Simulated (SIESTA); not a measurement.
## How far to go with the cutoff of the real-space grid: Sc (P-3m1, 2 atoms in the cell)

```
Sc
1.0
    1.65996    -2.87514     0.00000
    1.65996     2.87514     0.00000
    0.00000     0.00000     5.28581
Sc
2
Direct
  0.33333   0.66667   0.25946
  0.66667   0.33333   0.75000
```

Computed with GGA PBE, numerical atomic orbitals DZP, PseudoDojo PBE standard norm-conserving potentials (rewritten from UPF to PSML) (SIESTA).

Base settings: XC.functional = GGA; XC.authors = PBE; potentials = PseudoDojo PBE standard; PAO.BasisSize = DZP; PAO.EnergyShift = 0.01 Ry; MeshCutoff = 350 Ry; kgrid.MonkhorstPack = 4 4 2; OccupationFunction = FD; ElectronicTemperature = 1160.45 K; MaxSCFIterations = 150.

The second cell is the first with its lattice scaled by 0.98.

The mesh stays at the base's, so the ladder's end is converged at best in this setting alone.

Only quantities that move along the ladder and can be compared are tabulated.

Core times come from one kind of shared machine, to one figure; runs under 30 s give none.

The starting cell has typed, rounded lattice constants, without a prior relaxation at this level. Its lattice was rescaled by up to half a per cent. One atom was moved a little off its site on purpose. Values carry the incompleteness of an atom-centred basis. Without a gap this mesh is coarse (it stands for a supercell whose shortest vector is 11 Å).

```tsv
MeshCutoff	free energy less the last step's (meV/atom)	energy of the compressed cell less the first (meV/atom)	pressure (GPa)	largest difference of a force vector from the last step's (eV/Å)	core time / last (rough)
122 Ry (128 Ry used)	1.00	-2.19	-1.91	0.060	–
140 Ry (158 Ry used)	3.78	-3.47	-2.05	0.011	–
175 Ry (193 Ry used)	2.79	-3.41	-2.06	0.003	–
210 Ry (228 Ry used)	2.12	-3.44	-2.04	0.001	–
280 Ry (288 Ry used)	1.77	-3.41	-2.04	0.000	–
315 Ry (342 Ry used)	1.10	-3.32	-2.03	0.000	–
350 Ry (356 Ry used)	0.62	-2.84	-2.03	0.000	–
385 Ry (405 Ry used)	0.55	-3.25	-2.03	0.000	–
420 Ry (433 Ry used)	0.49	-3.18	-2.03	0.000	–
473 Ry (513 Ry used)	0.27	-3.23	-2.01	0.000	0.5
612 Ry (633 Ry used)	0.06	-3.20	-2.01	0.000	0.7
840 Ry (912 Ry used)	0.00	-3.18	-2.01	0.000	1
```

Coarsest MeshCutoff that holds the energy of the compressed cell less the first within 0.5 meV/atom of the last step, with all finer ones: 140 Ry (158 Ry used); the step before is off by 0.99 meV/atom.

The energy difference between the two cells stays within 1 meV/atom of the last step's from 122 Ry on, the total only from 350 Ry on: much of the error is common to both cells and cancels.

Left out of this page: 1 run of the series outside the window shown, repeating another row's setting, or not comparable.
